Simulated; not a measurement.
Worked example: self-consistent single point of MoOs (P-6m2, 2 atoms in the cell) in the unnamed code.

Computed with PBEsol with spin-orbit coupling, PAW files made with PBE (plane waves; the unnamed code).

```yaml
crystal:
  lattice:
    - [2.77731, 0.00000, 0.00000]
    - [-1.38865, 2.40522, 0.00000]
    - [0.00000, 0.00000, 4.49985]
  atoms:
    - { symbol: Mo, position: [0.66667, 0.33333, 0.50000] }
    - { symbol: Os, position: [0.33333, 0.66667, 0.00000] }
```

Reference input (self-consistent single point, DFT, PBEsol, plane waves, PAW files made with PBE): kpoints.mp_grid.grid = 14 14 7; hamiltonian.xc = pbesol; hamiltonian.pseudopotentials = {kind: paw} (an earlier, softer set of the program's PAW files); scf.occupations.method = fermi_dirac; scf.occupations.width = 0.0037 Ry. This run's input differs from it in these lines:

Unnamed-code input:
```diff
@@ -15,3 +15,6 @@
     paw: { folder: ./paw }
-    kind: paw
+    kind: paw_fr
+magnetization:
+  noncollinear: true
+  spin_orbit: true
 scf:
```

Output, abridged:

```
SCF iter   1: F=—  HF=-16180.701922 eV  |F-HF|=—  |Δ(HF+E_count)|=         —  Δρ=1.01e-1  dr2=4.54e0  dr2_m=0.00e0 (ungated)  ethr=3.10e-3  |M|=0.00e0 ∫|m|=0.00e0 μB  |m|>n=0.0e0 m-floor=0.0e0 τ_xc=0.0e0  β_m=0.30  ⟨swp⟩=6.3  Hψ=16311  notcnv=0  defer=1
all-band conjugate gradients solve this SCF's bands
preconditioner: auto → none
   [... lines left out ...]
SCF iter   8: F=—  HF=-16179.577477 eV  |F-HF|=—  |Δ(HF+E_count)|=   6.37e-6  Δρ=5.37e-5  dr2=2.09e-6  dr2_m=0.00e0 (ungated)  ethr=8.04e-9  |M|=0.00e0 ∫|m|=0.00e0 μB  |m|>n=0.0e0 m-floor=0.0e0 τ_xc=0.0e0  β_m=0.63  ⟨swp⟩=2.0  Hψ=6354  notcnv=0  defer=149
SCF iter   9: F=-16179.577477 eV  HF=-16179.577477 eV  |F-HF|=2.15e-8  |Δ(HF+E_count)|=   2.02e-7  Δρ=7.76e-6  dr2=2.61e-8  dr2_m=0.00e0 (ungated)  ethr=3.33e-10  |M|=0.00e0 ∫|m|=0.00e0 μB  |m|>n=0.0e0 m-floor=0.0e0 τ_xc=0.0e0  ⟨swp⟩=6.9  Hψ=13899  notcnv=0
SCF 1 converged in 9 iterations: F = -16179.577477 eV  dr2 = 2.61e-8
Magnetization: |M| = 0.0000 μB,  M = (+0.0000, +0.0000, +0.0000) μB
Absolute magnetization: 0.0000 μB (∫|m|)
  site 0: m = (+0.0000, +0.0000, +0.0000) μB, |m| = 0.0000 μB  (R = 1.14 Å)
  site 1: m = (+0.0000, +0.0000, +0.0000) μB, |m| = 0.0000 μB  (R = 1.14 Å)
Free energy (F): -16179.577477 eV
Internal energy: -16179.564626 eV  (E = F + TS)
E sigma→0 (E₀):  -16179.571051 eV
Entropy (-TS):   -0.012851 eV (-6.426 meV/atom)
Fermi energy:    22.387561 eV
--- Forces (eV/Å), atoms counted from 1 ---
  atom   1  Mo     0.00000000    -0.00000000    -0.00000000
  atom   2  Os     0.00000000     0.00000000     0.00000000
--- Stress (GPa, compression-positive) ---
       -8.872523       0.000000       0.000000
        0.000000      -8.872523      -0.000000
        0.000000      -0.000000     -10.571672
  P = ⅓ Tr σ = -9.4389 GPa (-94.389 kbar)
  The stress holds the Pulay correction. Without it, at fixed plane waves, as pw.x and ABINIT print it: P = -9.5528 GPa
```

The run converged in 9 iterations. Against the reference run the pressure goes from -9.77 to -9.44 GPa.

The starting cell comes from a database of computed structures (which also holds hypothetical and non-ambient phases and stackings), without a prior relaxation at this level. Its lattice was rescaled by a random factor within 2.5 % of one. With a pressure of about -9 GPa the cell is away from its equilibrium volume at this level. The unnamed code's pressure includes its estimate of the finite-basis (Pulay) stress.

Cost on one core of a shared machine: roughly 40 s.
